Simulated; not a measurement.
Consider La₂O₃ (space group P-3m1, No. 164; a = 3.940 Å, c = 6.188 Å).

Levels (PAW, earlier PAW set): PBE (420 eV, no spin-orbit coupling); PBE+SOC (600 eV, spin-orbit coupling included).

The geometry is relaxed with PBE.

```
Item                               Value
-----------------------  ---------------
PBE band gap                     3.83 eV
PBE smallest direct gap          3.97 eV
PBE gap character        indirect, L → M
```

**Question.** Predict the band gap, smallest direct gap and gap character from PBE+SOC.

**Answer.** The band gap drops by 0.01 eV to 3.82 eV; the smallest direct gap falls by 0.010 eV (3.965 eV → 3.955 eV); the gap character stays indirect, L → M.

Single points use the geometry relaxed with PBE. The two runs also differ in cutoff, so shifts as small as 0.01 eV can't be put down to spin-orbit coupling alone. No phonon test of stability was made.
